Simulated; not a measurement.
Consider the energy of configuration A over configuration B. The value is E(A) − E(B).

Cell A: a supercell of 72 sites of SiC (4H, P6₃mc) with O on a C site (4 Si at 1.93–2.04 Å); spin state with PBE: run without spin, k-point mesh 3×3×2.
```xyz
72
Lattice="9.2824 0.0000 0.0000 -4.6412 8.0388 0.0000 0.0000 0.0000 10.1293" Properties=species:S:1:pos:R:3 pbc="T T T"
Si     1.5486     0.8923     9.4972
Si    -0.0062     1.7900     4.4319
Si     0.0033     0.0030     6.9664
Si     0.0058     0.0025     1.9002
C      1.5479     0.8927     7.5939
C      0.0010     1.7858     2.5303
C      0.0057    -0.0012     5.0724
C     -0.0004    -0.0009     0.0028
Si    -0.0004     3.5726     9.4972
Si    -1.5471     4.4588     4.4319
Si    -1.5471     2.6796     6.9669
Si    -1.5471     2.6796     1.9003
C      0.0015     3.5737     7.5927
C     -1.5471     4.4671     2.5303
C     -1.5471     2.6796     5.0728
C     -1.5471     2.6796     0.0024
Si    -1.5471     6.2542     9.4972
Si    -3.0906     7.1476     4.4397
Si    -3.0899     5.3605     6.9664
Si    -3.0891     5.3629     1.9002
C     -1.5471     6.2534     7.5939
C     -3.0947     7.1452     2.5341
C     -3.0923     5.3647     5.0724
C     -3.0951     5.3593     0.0028
Si     4.6396     0.8923     9.4972
Si     3.0941     1.7824     4.4397
Si     3.0941     0.0000     6.9604
Si     3.0941     0.0000     1.9058
C      4.6403     0.8927     7.5939
C      3.0941     1.7870     2.5341
C      3.0941     0.0000     5.0667
C      3.0941     0.0000     0.0059
Si     3.0941     3.5718     9.5012
Si     1.4416     4.4051     4.4042
Si     1.5461     2.6752     6.9664
Si     1.5478     2.6733     1.9002
C      3.0941     3.5761     7.5864
C      1.5497     4.4675     2.5352
C      1.5509     2.6753     5.0724
C      1.5477     2.6804     0.0028
Si     1.5462     6.2529     9.5012
Si    -0.0035     7.1476     4.4397
Si    -0.0043     5.3605     6.9664
Si    -0.0050     5.3629     1.9002
C      1.5499     6.2507     7.5864
C      0.0006     7.1452     2.5341
C     -0.0018     5.3647     5.0724
C      0.0010     5.3593     0.0028
Si     7.7353     0.8937     9.4972
Si     6.1945     1.7900     4.4319
Si     6.1850     0.0030     6.9664
Si     6.1825     0.0025     1.9002
C      7.7353     0.8914     7.5927
C      6.1873     1.7858     2.5303
C      6.1826    -0.0012     5.0724
C      6.1886    -0.0009     0.0028
Si     6.1886     3.5726     9.4972
Si     4.7466     4.4051     4.4042
Si     4.6422     2.6752     6.9664
Si     4.6405     2.6733     1.9002
C      6.1867     3.5737     7.5927
C      4.6385     4.4675     2.5352
C      4.6373     2.6753     5.0724
C      4.6406     2.6804     0.0028
Si     4.6421     6.2529     9.5012
Si     3.0941     7.2673     4.4042
Si     3.0941     5.3592     7.0523
Si     3.0941     5.3592     1.9047
C      4.6383     6.2507     7.5864
C      3.0941     7.1425     2.5352
O      3.0941     5.3592     5.1179
C      3.0941     5.3592     0.0070
```

Cell B: a supercell of 72 sites of SiC (4H, P6₃mc) with O on a C site (4 Si at 1.98–2.03 Å); spin state with PBE: run without spin, k-point mesh 3×3×2.
```xyz
72
Lattice="9.2824 0.0000 0.0000 -4.6412 8.0388 0.0000 0.0000 0.0000 10.1293" Properties=species:S:1:pos:R:3 pbc="T T T"
Si     1.5466     0.8855     9.5060
Si    -0.0035     1.7844     4.4379
Si    -0.0066     0.0038     6.9597
Si     0.0009    -0.0005     1.9049
C      1.5567     0.8909     7.6007
C      0.0004     1.7866     2.5301
C      0.0019    -0.0011     5.0670
C     -0.0005     0.0003     0.0039
Si    -0.0069     3.5762     9.5060
Si    -1.5471     4.4665     4.4322
Si    -1.5471     2.6720     6.9597
Si    -1.5471     2.6806     1.9049
C      0.0029     3.5823     7.6007
C     -1.5471     4.4659     2.5297
C     -1.5471     2.6817     5.0670
C     -1.5471     2.6790     0.0039
Si    -1.5471     6.2524     9.5007
Si    -3.0936     7.1453     4.4322
Si    -3.0871     5.3632     6.9586
Si    -3.0919     5.3605     1.9046
C     -1.5471     6.2524     7.5952
C     -3.0942     7.1456     2.5297
C     -3.0948     5.3588     5.0667
C     -3.0938     5.3594     0.0036
Si     4.6417     0.8855     9.5060
Si     3.0941     1.7842     4.4306
Si     3.0941    -0.0081     6.9586
Si     3.0941    -0.0026     1.9046
C      4.6315     0.8909     7.6007
C      3.0941     1.7859     2.5301
C      3.0941     0.0008     5.0667
C      3.0941    -0.0004     0.0036
Si     3.0941     3.5728     9.6051
Si     1.5451     4.4671     4.4306
Si     1.4427     2.6193     6.9278
Si     1.5489     2.6807     1.9085
O      3.0941     3.5728     7.6282
C      1.5466     4.4662     2.5301
C      1.5548     2.6840     5.0693
C      1.5448     2.6783    -0.0073
Si     1.5407     6.2566     9.5060
Si    -0.0005     7.1453     4.4322
Si    -0.0070     5.3632     6.9586
Si    -0.0023     5.3605     1.9046
C      1.5403     6.2451     7.6007
C      0.0001     7.1456     2.5297
C      0.0007     5.3588     5.0667
C     -0.0003     5.3594     0.0036
Si     7.7353     0.8932     9.5033
Si     6.1918     1.7844     4.4379
Si     6.1948     0.0038     6.9597
Si     6.1874    -0.0005     1.9049
C      7.7353     0.8932     7.5989
C      6.1878     1.7866     2.5301
C      6.1864    -0.0011     5.0670
C      6.1888     0.0003     0.0039
Si     6.1951     3.5762     9.5060
Si     4.6431     4.4671     4.4306
Si     4.7456     2.6193     6.9278
Si     4.6393     2.6807     1.9085
C      6.1854     3.5823     7.6007
C      4.6416     4.4662     2.5301
C      4.6335     2.6840     5.0693
C      4.6434     2.6783    -0.0073
Si     4.6476     6.2566     9.5060
Si     3.0941     7.1496     4.4379
Si     3.0941     5.4797     6.9278
Si     3.0941     5.3570     1.9085
C      4.6480     6.2451     7.6007
C      3.0941     7.1451     2.5301
C      3.0941     5.3503     5.0693
C      3.0941     5.3617    -0.0073
```

Plane-wave PAW calculations with the program, its default PAW set, cutoff 420 eV, 500 eV for r2SCAN. The structures are at rest with PBE, within the held lattices; other levels are single points on them. HSE06 runs on coarser k-point meshes, mended by the PBE difference between the two meshes. Neutral cells; Fermi-Dirac smearing of at most 0.05 eV in the solids, energies taken to zero width. The lattices are those relaxed with PBE, so at other levels the solids can be strained, which adds to the spread. Larger cells are relaxed from a start prepared with the learned potential CHGNet, on a coarser mesh till forces fall under 0.03 eV/Å, which some starts already meet. A dispersion term (D3(BJ), or D4 for r2SCAN) was computed beside these levels and is taken off wherever the name lacks it. Static lattices, no vibrational contributions. The structures are the rest points that the relaxations reached, not proven lowest. No correction for cell size. Cell A has symmetry P3m1 within 0.02 Å and got no random move, so less symmetric positions, which may lie lower, weren't tried. Cell B has symmetry P3m1 within 0.02 Å and got no random move, so less symmetric positions, which may lie lower, weren't tried.

Predict the value from HSE06.

-0.26 eV for A less B, so A lies lower.

List the value at the remaining levels and say how far they part.


```
Functional  value (eV)  less HSE06
----------  ----------  ----------
PBE              -0.17        0.09
r2SCAN           -0.20        0.06
```

The levels shown span 0.09 eV, from HSE06 (-0.26) to PBE (-0.17).
